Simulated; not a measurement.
Consider SnS2 in the CdI2 type structure (space group P-3m1, No. 164; a = 3.626 Å, c = 5.574 Å; layered, stacked along the Cartesian z axis). Axes: x lies along a and z along c of the hexagonal cell.

All numbers come from PBEsol-D3(BJ), PAW, 420 eV (no spin-orbit coupling).

For the base:

| Item | Value |
|---|---|
| Shortest interatomic distance | 256.0 pm |
| Gap character | indirect, K–Γ (87 % along) → k = (0, 0.455, 1/3) in the run's primitive reciprocal basis |
| Smallest direct gap | 1.58 eV |

The change: compressive biaxial strain of 4.91 % in the plane normal to [001], as in epitaxy on a mismatched substrate; the out-of-plane cell vector and the atoms relax.

Task: Estimate the effect on the shortest interatomic distance, gap character and smallest direct gap.

Result: The shortest interatomic distance decreases by 4.4 pm to 251.6 pm; the gap character goes from indirect, K–Γ (87 % along) → k = (0, 0.455, 1/3) in the run's primitive reciprocal basis to indirect, k = (0, 0.091, 0.167) in the run's primitive reciprocal basis → k = (0, 0.455, -1/3) in the run's primitive reciprocal basis (the conduction-band minimum stays at the same physical point as in the base: the strained run's cell is set in differently oriented axes, which flips the sign of the third component, and only the valence-band maximum moves); the smallest direct gap goes up by 0.23 eV to 1.81 eV.

Stability against distortions was not tested.
